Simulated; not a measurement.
**A computed series for HfO2: response to strain**

Consider HfO$_{2}$ (space group P4_2/nmc, No. 137).

```yaml
crystal:
  lattice:
    - [3.60443, 0.00000, 0.00000]
    - [0.00000, 3.60443, 0.00000]
    - [0.00000, 0.00000, 5.26427]
  atoms:
    - { symbol: Hf, position: [0.00000, 0.00000, 0.00000] }
    - { symbol: Hf, position: [0.50000, 0.50000, 0.50000] }
    - { symbol: O, position: [0.00000, 0.50000, 0.19324] }
    - { symbol: O, position: [0.00000, 0.50000, 0.69324] }
    - { symbol: O, position: [0.50000, 0.00000, 0.30676] }
    - { symbol: O, position: [0.50000, 0.00000, 0.80676] }
```

Cartesian axes are those of the cell as printed.

Strains are applied to the cell and any free atomic positions relax; under biaxial strain the out-of-plane vector relaxes too.

Computed with PBE (plane waves to 420 eV, PAW, scalar-relativistic without spin-orbit coupling).

Notes on the quantities. pressure: mean of the normal stresses, compression positive.

| change | electron mass | pressure | gap character | volume per atom |
|---|---|---|---|---|
| base | 1.0 mₑ along c, 0.88 mₑ across (at Γ) | 0.00 GPa | indirect, Z → Γ | 11.40 Å³ |
| biaxial strain −4.44 %, plane normal [001], relaxed out of plane | 1.1 mₑ out of plane, 0.79 mₑ in plane (at Γ) | 18.30 GPa | indirect, A → Γ | 10.70 Å³ |
| biaxial strain −2.39 %, plane normal [001], relaxed out of plane | 1.1 mₑ out of plane, 0.83 mₑ in plane (at Γ) | 9.40 GPa | indirect, Z → Γ | 11.00 Å³ |
| isotropic strain −0.33 % | 1.0 mₑ along c, 0.87 mₑ across (at Γ) | ___ | indirect, Z → Γ | 11.29 Å³ |
| isotropic strain −0.29 % | 1.0 mₑ along c, 0.87 mₑ across (at Γ) | 1.65 GPa | indirect, Z → Γ | 11.30 Å³ |
| tensor shear ε_xy = −0.89 % | 1.1 mₑ along z, 0.93 mₑ across (at Γ) | 0.01 GPa | indirect, Γ–Z (86 % along) → Γ | 11.40 Å³ |

What belongs in the blanks?


- isotropic strain −0.33 %, pressure: 1.89 GPa

With Hf present, leaving out spin-orbit coupling can change the band edges. Effective masses come from finite differences of ±0.01 Å⁻¹. No phonon test of stability was made. This is not the structure that HfO2 has at room temperature and ambient pressure. k-point labels follow each cell's own Brillouin zone.

The program is a first-principles code.
